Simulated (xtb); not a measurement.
xtb 6.7.1, GFN1-xTB: Ta(NtBu)(Me)(OSiH3)2 (CC(C)(C)[N]=[Ta]([CH3])([O][SiH3])[O][SiH3]), 29 atoms. The geometry is a generated start, not checked to be a minimum at this level.

* **method**: GFN1-xTB
* **--acc**: 1 (default)
* **--etemp (K)**: 300 (default)
* **detailed input (--input)**: none: ANC optimiser, Lindh (1995) Hessian, microcycle=20, maxdispl=1.0, hlow=0.01 (default)
* **basis functions**: 98
* **valence electrons**: 68

```xyz
29

Ta     0.8155    -0.5866     0.5681
N     -0.4651     0.2910    -0.3205
C     -1.4383     1.0233    -1.0410
C     -2.7851     0.2795    -0.9876
C     -1.5824     2.4157    -0.3984
C     -0.9831     1.1730    -2.5042
H     -3.5468     0.8257    -1.5377
H     -2.6681    -0.7116    -1.4171
H     -3.0946     0.1710     0.0484
H     -2.3035     3.0177    -0.9443
H     -1.9097     2.3034     0.6316
H     -0.6159     2.9126    -0.4014
H     -1.7053     1.7573    -3.0689
H     -0.0162     1.6693    -2.5324
H     -0.8840     0.1896    -2.9566
C     -0.0331    -0.2251     2.6801
H     -0.1199     0.8368     2.9095
H      0.6512    -0.6790     3.3993
H     -1.0147    -0.6819     2.8014
O      2.5009     0.3599     0.6799
Si     4.0204     0.8846     0.6932
H      4.1276     1.8546     1.7898
H      4.3028     1.4929    -0.6139
H      4.9009    -0.2706     0.9358
O      0.6606    -2.5142     0.4372
Si     0.7691    -4.1125     0.3076
H      2.1623    -4.5010     0.5866
H      0.3879    -4.4905    -1.0583
H     -0.1336    -4.6847     1.3138
```

Charge 0 and multiplicity 1 are set for this test and not shown to be the ground state.

The structure is relaxed from this start with --opt LEVEL for the levels crude, sloppy, loose, lax, normal, tight, vtight, extreme, once each. Up to the end of the extreme run atoms move by at most 1.6 Å along an axis.

Which level is enough to come within 5 meV of the tightest end point?

normal: 119 cycles against 131, ending 0.18 meV above.

```json
[
 {"level": "crude", "cycles": "4", "energy above the extreme run (meV)": "250", "gradient norm (eV/Å)": "0.30"},
 {"level": "sloppy", "cycles": "7", "energy above the extreme run (meV)": "240", "gradient norm (eV/Å)": "0.11"},
 {"level": "loose", "cycles": "7", "energy above the extreme run (meV)": "240", "gradient norm (eV/Å)": "0.11"},
 {"level": "lax", "cycles": "58", "energy above the extreme run (meV)": "27", "gradient norm (eV/Å)": "0.044"},
 {"level": "normal", "cycles": "119", "energy above the extreme run (meV)": "0.18", "gradient norm (eV/Å)": "0.027"},
 {"level": "tight", "cycles": "122", "energy above the extreme run (meV)": "0.033", "gradient norm (eV/Å)": "0.0061"},
 {"level": "vtight", "cycles": "128", "energy above the extreme run (meV)": "under 0.01", "gradient norm (eV/Å)": "0.0027"},
 {"level": "extreme", "cycles": "131", "energy above the extreme run (meV)": "—", "gradient norm (eV/Å)": "0.0015"}
]
```
